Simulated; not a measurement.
Consider Mg₂Si (space group Fm-3m, No. 225; a = 6.338 Å).

Calculations: DFT with r2SCAN, PAW potentials and a 500 eV plane-wave cutoff, no spin-orbit coupling.

Carriers are added at fixed cell with a uniform background; the Fermi–Dirac width is that of 300 K.

One change was made to it. Results:

| quantity | base | after |
|---|---|---|
| Fermi level relative to the doped band's edge (positive inside the band; to 0.05 eV) | – | +0.55 eV |
| gap between the host's bands | 0.45 eV | 0.42 eV |
| gap character | indirect, Γ → X | indirect, Γ → X |

Q: What was done to the base?
A) holes 1.5×10^21 cm⁻³
B) electrons 7.0×10^21 cm⁻³
C) electrons 2.0×10^21 cm⁻³
D) holes 7.0×10^21 cm⁻³

A: C, electrons 2.0×10^21 cm⁻³. For comparison, the gap between the host's bands in the other runs: holes 7.0×10^21 cm⁻³ gives 0.69 eV; electrons 7.0×10^21 cm⁻³ gives 0.36 eV; holes 1.5×10^21 cm⁻³ gives 0.50 eV.

Charged cell with a jellium background: band edges are those of the host's band count, energies are not comparable with the neutral cell, and many-body gap narrowing is missing. No phonon test of stability was made.
